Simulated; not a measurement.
Pressure series in AlN

Start from AlN in the rock salt structure (space group Fm-3m, No. 225; a model cell, its experimental status unchecked).

```
AlN
1.0
    0.00000     2.02261     2.02261
    2.02261     0.00000     2.02261
    2.02261     2.02261     0.00000
Al N
1 1
Direct
  0.00000   0.00000   0.00000
  0.50000   0.50000   0.50000
```

Cell and atoms are relaxed at each pressure.

Levels (PAW): PBEsol (420 eV, no spin-orbit coupling); HSE06 (420 eV, no spin-orbit coupling).

```csv
pressure (GPa),"band gap, PBEsol (eV)","band gap, HSE06 (eV)"
-2,4.47,5.94
-1,4.51,5.98
0,4.55,6.02
0.3,4.56,6.04
0.7,4.57,6.05
1.5,?,?
3,4.65,6.14
5,4.72,6.22
7.5,4.81,6.31
```

Fit E_g = E₀ + αP + βP² to the rows shown and predict the withheld row.

Least squares on the printed values gives 

- PBEsol: E₀ = 4.55 eV, α = 36.0 meV/GPa, β = -0.13 meV/GPa² (largest residual 0.00 eV); this predicts 4.60 eV, and the run gives 4.60 eV, in agreement
- HSE06: E₀ = 6.02 eV, α = 40.8 meV/GPa, β = -0.33 meV/GPa² (largest residual 0.01 eV); this predicts 6.08 eV, and the run gives 6.08 eV, in agreement.

Single points use the geometry relaxed with PBEsol. The hybrid gap comes from the SCF mesh plus the semilocal run's edge points and a few special points and is an upper bound. Load acts through the strain it causes; cell and atoms are relaxed under it. No phonon test of stability was made. No other phases were tried under pressure. The base started in P3_121 and relaxed to Fm-3m at this level. This is not the structure that AlN has at room temperature and ambient pressure.
